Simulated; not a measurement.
A self-consistent single point of SiNi (Pm, 8 atoms in the cell) with the unnamed code.

Computed with PBE, PAW files (plane waves; the unnamed code).

```
SiNi
1.0
    5.15696     0.00000     0.00000
    0.00000     3.33126     0.00000
    0.00000     0.00000     5.58649
Si Ni
4 4
Direct
  0.82109   0.75000   0.59127
  0.17891   0.25000   0.41768
  0.67891   0.25000   0.08232
  0.32109   0.75000   0.91768
  0.50795   0.25000   0.68852
  0.49205   0.75000   0.31148
  0.99205   0.75000   0.18852
  0.00795   0.25000   0.81148
```

Reference input (self-consistent single point, DFT, PBE, plane waves, PAW files): basis.ecutwfc = 420 eV; kpoints.mp_grid.grid = 6 8 5; hamiltonian.xc = pbe; hamiltonian.pseudopotentials = {kind: paw} (the program's default PAW files); scf.occupations.method = gaussian; scf.occupations.width = 0.1 eV. This run's input differs from it in these lines:

Unnamed-code input:
```diff
@@ -18,3 +18,3 @@
   mp_grid:
-    grid: [6, 8, 5]
+    grid: [10, 15, 9]
 hamiltonian:
@@ -26,4 +26,3 @@
   occupations:
-    method: gaussian
-    width: 0.1
+    method: tetrahedron
 output:
```

Output, abridged:

```
SCF iter   1: F=—  HF=-25907.873658 eV  |F-HF|=—  |Δ(HF+E_count)|=         —  Δρ=9.19e-2  dr2=8.71e0  ethr=3.10e-3  ⟨swp⟩=6.5  Hψ=76269  notcnv=0  defer=1
all-band conjugate gradients solve this SCF's bands
preconditioner: auto → Kerker (q_TF=auto, 2.689 Å⁻¹)
SCF iter   2: F=—  HF=-25907.409499 eV  |F-HF|=—  |Δ(HF+E_count)|=   4.64e-1  Δρ=1.14e-1  dr2=5.99e0  ethr=3.10e-3  ⟨swp⟩=3.0  Hψ=41663  notcnv=0  defer=931
SCF iter   3: F=—  HF=-25906.487931 eV  |F-HF|=—  |Δ(HF+E_count)|=   9.22e-1  Δρ=2.68e-2  dr2=1.06e0  ethr=3.10e-3  ⟨swp⟩=3.0  Hψ=34270  notcnv=0  defer=938
   [... lines left out ...]
SCF iter  14: F=—  HF=-25906.140822 eV  |F-HF|=—  |Δ(HF+E_count)|=   3.53e-7  Δρ=2.24e-5  dr2=3.50e-7  ethr=1.71e-9  ⟨swp⟩=2.3  Hψ=27477  notcnv=0  defer=912
SCF iter  15: F=-25906.140822 eV  HF=-25906.140822 eV  |F-HF|=7.18e-8  |Δ(HF+E_count)|=   2.17e-7  Δρ=1.03e-5  dr2=6.96e-8  ethr=1.14e-10  ⟨swp⟩=8.4  Hψ=81678  notcnv=0
the band table was not solved further: it holds the bands as the self-consistency loop left them (on a frozen-density pass, as that pass's own solve left …
SCF 1 converged in 15 iterations: F = -25906.140822 eV  dr2 = 6.96e-8
Stability not checked (fill_not_monotonic)
Free energy (F): -25906.140822 eV
Internal energy: -25906.140802 eV  (E = F + TS)
E sigma→0 (E₀):  -25906.140822 eV
Entropy (-TS):   -0.000020 eV (-0.002 meV/atom)
Fermi energy:    14.811141 eV
--- Forces (eV/Å), atoms counted from 1 ---
  atom   1  Si    -0.12388621     0.00000000    -0.45570158
  atom   2  Si    -0.03253437     0.00000000    -0.05403285
  atom   3  Si     0.00099583     0.00000000     0.12689879
  atom   4  Si     0.01060489     0.00000000    -0.00379909
   [... lines left out ...]
  atom   8  Ni     0.12304843     0.00000000     0.20271573
--- Stress (GPa, compression-positive) ---
        2.935852       0.000000       0.042954
        0.000000       4.259138       0.000000
        0.042954       0.000000       2.993516
  P = ⅓ Tr σ = 3.3962 GPa (33.962 kbar)
  The stress holds the Pulay correction. Without it, at fixed plane waves, as pw.x and ABINIT print it: P = 3.3502 GPa
```

The run converged in 15 iterations. Against the reference run the free energy drops by 1.1 meV/atom, the pressure stays near 3.40 GPa while the xx stress (positive for compression) goes from 3.35 to 2.94 GPa and the largest force hardly changes (0.468 to 0.472 eV/Å). With tetrahedron occupations, the forces and stress printed for a metal like this one need not agree with its energy, so the shift in the xx stress can't be read as a gain from the denser mesh. A smearing scheme is the safer choice for forces and stress.

The starting cell comes from a database of computed structures (which also holds hypothetical and non-ambient phases and stackings), without a prior relaxation at this level. Its lattice was rescaled by up to half a per cent. One atom was moved a little off its site on purpose. Spin polarisation is off. With a pressure of about 3 GPa the cell is away from its equilibrium volume at this level. The unnamed code's pressure includes its estimate of the finite-basis (Pulay) stress.

Cost on one core of a shared machine: roughly 5 min.
